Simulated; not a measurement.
```xyz
24
Lattice="4.6087 0.0000 0.0000 0.0000 7.4996 0.0000 0.0000 0.0000 21.9952" Properties=species:S:1:pos:R:3 pbc="T T T"
Cd     0.0000     0.0617     0.0015
Se     0.0000     2.8062     0.0875
Cd     2.3043     3.8088     1.2045
Se     2.3043     6.5669     1.1125
Cd     2.3043     0.0583     3.6148
Se     2.3043     2.8208     3.7092
Cd     0.0000     3.8068     4.8232
Se     0.0000     6.5680     4.7187
Cd     0.0000     0.0556     7.2242
Se     0.0000     2.8168     7.3286
Cd     2.3043     3.8054     8.4364
Se     2.3043     6.5666     8.3320
Cd     2.3043     0.0570    10.8373
Se     2.3043     2.8182    10.9419
Cd     0.0000     3.8081    12.0457
Se     0.0000     6.5706    11.9514
Cd     0.0000     0.0590    14.4561
Se     0.0000     2.8171    14.5481
Cd     2.3043     3.8115    15.6590
Se     2.3043     6.5560    15.5731
Mg     2.3043    -0.1392    18.0406
Te     2.3043     2.6877    18.2876
Mg     0.0000     3.6106    19.6151
Te     0.0000     6.4375    19.3681
```

Calculation: PBE (plane waves to 420 eV, PAW). Scalar-relativistic, without spin–orbit coupling; with elements this heavy it can move edges by tenths of an eV. Its k-point mesh 5×3×1, Fermi–Dirac width 0.01 eV.

Question: This cell holds two materials in layers. Name them, and give its gap.

Answer: A (10-10) superlattice of 5 layers of CdSe and 1 of MgTe (both in the wurtzite type), in-plane lattice that of MgTe; the cell holds Cd10Se10Mg2Te2 (MgTe held in this type, which need not be the stable form).
| Quantity | Result |
|---|---|
| strain of bulk CdSe held on this lattice, in plane and along the normal | +5.14 and +4.82 %, then -4.85 % |
| PBE gap of the superlattice over the mesh and listed points off it | 0.47 eV |
